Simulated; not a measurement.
**How far PBE and r2SCAN part for TiC, uniaxial stress, 3 GPa tension along z**

Take TiC in the rock salt structure (space group Fm-3m, No. 225; a = 4.333 Å; relaxed with 0.1 eV smearing) as the base. Axes: x, y, z lie along the cube axes.

(Cell as relaxed with PBE.)

Levels (PAW, earlier PAW set): PBE (420 eV, no SOC); r2SCAN (500 eV, no SOC).

Each level relaxes its own structure.

```csv
base,PBE,r2SCAN
volume per atom,10.17 Å³,10.14 Å³
lattice parameter a,4.333 Å,4.329 Å
band gap,zero,zero
```

One thing is altered: uniaxial stress, 3 GPa tension along z; all other stress components relax to zero.

| quantity | PBE | r2SCAN |
|---|---|---|
| energy relative to the base (free energy F) | +0.7 meV/atom | ___ |
| volume per atom | 10.21 Å³ | ___ |
| mean lateral Poisson ratio | 0.19 | ___ |

Question: Given the PBE results, estimate those of r2SCAN.

Answer: 
- energy relative to the base (free energy F), r2SCAN: +0.6 meV/atom
- volume per atom, r2SCAN: 10.18 Å³
- mean lateral Poisson ratio, r2SCAN: 0.19

PBE's volume per atom lies 0.03 Å³ above r2SCAN's (0.3 %); the two agree on the mean lateral Poisson ratio. Neither level is exact; r2SCAN is the comparison here, not a measurement.

Load acts through the strain it causes; cell and atoms are relaxed under it. Stability under load was not tested beyond the relaxation. The final runs are not spin-polarised.
